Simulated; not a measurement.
Starting geometry of a relaxation of a model of amorphous Si$_{30}$N$_{42}$Mg$_{3}$, as a machine-learned potential (CHGNet) left it. It is a model cell: composition and starting density were chosen by hand, and all elements were melted together.

```
MgN14Si10
1.0
    9.43399     0.00000     0.00000
    0.00000     9.43399     0.00000
    0.00000     0.00000     9.43399
Si N Mg
30 42 3
Direct
  0.79555   0.45622   0.63928
  0.66518   0.23828   0.31810
  0.12984   0.10482   0.90751
  0.83823   0.01071   0.87114
  0.98059   0.17362   0.63316
  0.45057   0.87433   0.60957
  0.98892   0.68816   0.95429
  0.72390   0.52135   0.92886
  0.22864   0.52374   0.77148
  0.17286   0.30099   0.15598
  0.35690   0.96483   0.90425
  0.63500   0.54627   0.22616
  0.25482   0.64809   0.46490
  0.53804   0.34873   0.55848
  0.45545   0.81821   0.16688
  0.72262   0.05646   0.58223
  0.32627   0.17787   0.63060
  0.15473   0.89466   0.15067
  0.90077   0.43739   0.19117
  0.39197   0.06693   0.32932
  0.46323   0.68689   0.88047
  0.61936   0.23536   0.81569
  0.44903   0.40225   0.98637
  0.57948   0.67890   0.47295
  0.75777   0.75435   0.73361
  0.04395   0.66018   0.63542
  0.25126   0.59379   0.13452
  0.92058   0.11419   0.15131
  0.37717   0.37986   0.33165
  0.60047   0.08663   0.07485
  0.09866   0.75473   0.48007
  0.57113   0.71557   0.28364
  0.36626   0.33710   0.50380
  0.53809   0.23562   0.98164
  0.64485   0.67312   0.84998
  0.40449   0.83559   0.78321
  0.65692   0.20883   0.49776
  0.39845   0.02901   0.52000
  0.14995   0.16583   0.56445
  0.80668   0.56144   0.28102
  0.10663   0.65427   0.81658
  0.86432   0.63149   0.64377
  0.64725   0.84142   0.58951
  0.78237   0.05451   0.04073
  0.39756   0.51863   0.83228
  0.89164   0.03762   0.54271
  0.97938   0.11105   0.80887
  0.59392   0.49886   0.05371
  0.88079   0.82758   0.85935
  0.92403   0.34323   0.59144
  0.72899   0.38704   0.80360
  0.40878   0.72180   0.52232
  0.69673   0.07328   0.76609
  0.63136   0.51244   0.55288
  0.89026   0.53698   0.00972
  0.19032   0.94711   0.98301
  0.09608   0.71014   0.11736
  0.17888   0.53106   0.59484
  0.31502   0.90973   0.25671
  0.27891   0.42197   0.06175
  0.56625   0.09468   0.25544
  0.49822   0.94372   0.02955
  0.38041   0.69862   0.05193
  0.82498   0.26097   0.22596
  0.48191   0.26493   0.70791
  0.00877   0.96852   0.23619
  0.06633   0.19541   0.05722
  0.29989   0.21926   0.26346
  0.28998   0.11563   0.81428
  0.06692   0.40943   0.25306
  0.55787   0.39155   0.29980
  0.29889   0.55525   0.31101
  0.07873   0.97893   0.45250
  0.10473   0.36303   0.46893
  0.94756   0.72994   0.29874
```

All values below come from PBE, scalar-relativistic without spin-orbit coupling (plane waves to 420 eV, PAW). Sampling: the zone centre alone; Fermi-Dirac width 0.02 eV; no spin polarisation. The cell may change its shape at fixed volume.

Cut-offs for bonds: Si-Si 2.60 Å, Si-N 2.28 Å, Si-Mg 2.82 Å, N-N 1.70 Å, N-Mg 2.54 Å, Mg-Mg 3.19 Å. Two cations that share two anions don't count as bonded, nor two that share one unless they lie closer than Si-Si 2.38 Å, Si-Mg 2.74 Å, Mg-Mg 3.10 Å.

**Question.** What does the relaxation do?

**Answer.** The energy falls by 42 meV/atom in 11 steps, and the largest force component goes from 1.35 to 0.014 eV/Å. The calculation finished and met its thresholds. Stress components of up to 1.0 GPa stay. Mean coordination at one set of cut-offs (metal atoms count anions alone where O, N, F or Cl are present): Si 4.00 to 4.07, N 3.17 to 3.21, Mg 4.33 to 4.33.

**Question.** Which 6 atoms move most, and how (Å, apart from the cell's own change and a common shift)?

**Answer.** 
```csv
atom,dx,dy,dz
N60,0.23,0.02,0.37
Si14,-0.03,-0.02,-0.27
Si9,0.18,0.21,-0.01
N45,0.04,0.02,0.21
Si29,-0.11,-0.02,-0.18
N33,-0.11,-0.02,-0.17
```
